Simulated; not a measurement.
## Worked sum: formation energy of WSi12 (P6/mmm) from the elements

Subject: the formation energy of WSi12 (P6/mmm) from the elements. Reaction: W (bcc) + 12 Si (diamond) → WSi12 (P6/mmm). The sign is products less reactants. The value is per atom of the solid.

WSi12 (P6/mmm), 13 atoms in the cell; this is a structure built by hand that this text hasn't matched to a measured one; spin state with PBE: run without spin. Conventional cell: a = b = 7.0968 Å, c = 5.1695 Å, α = β = 90.00°, γ = 120.00°.

Method: PAW, neutral cells at 0 K with nuclei at rest, on structures from PBE+D3(BJ). The program runs with its default PAW set. Other levels take these structures. The lattices are those relaxed with PBE+D3(BJ), so at other levels the solids can be strained, which adds to the spread. A dispersion term (D3(BJ), or D4 for r2SCAN) was computed beside these levels and is taken off wherever the name lacks it. Spin-orbit coupling is left out.

Total energies of the cells in eV, at zero smearing width. They compare only within one column; the weights balance every element.

| cell | atoms | weight | PBE | LDA |
|---|---|---|---|---|
| WSi12 (P6/mmm) | 13 | +1 | -18009.62811 | -17429.32772 |
| W (bcc) | 1 | −1 | -10384.81487 | -10129.83821 |
| Si (diamond) | 2 | −6 | -1271.61126 | -1217.29451 |

PBE: (-18009.62811) − (-10384.81487) − 6 × (-1271.61126) = 4.854 eV; dividing by 13 atoms gives 0.37 eV/atom.

LDA: (-17429.32772) − (-10129.83821) − 6 × (-1217.29451) = 4.278 eV; dividing by 13 atoms gives 0.33 eV/atom.

What follows from the PBE value: A formula unit of WSi12 has 13 atoms, so it forms with 0.3734 × 13 = 4.854 eV, or 468.3 kJ/mol at 96.485 kJ/mol per eV.
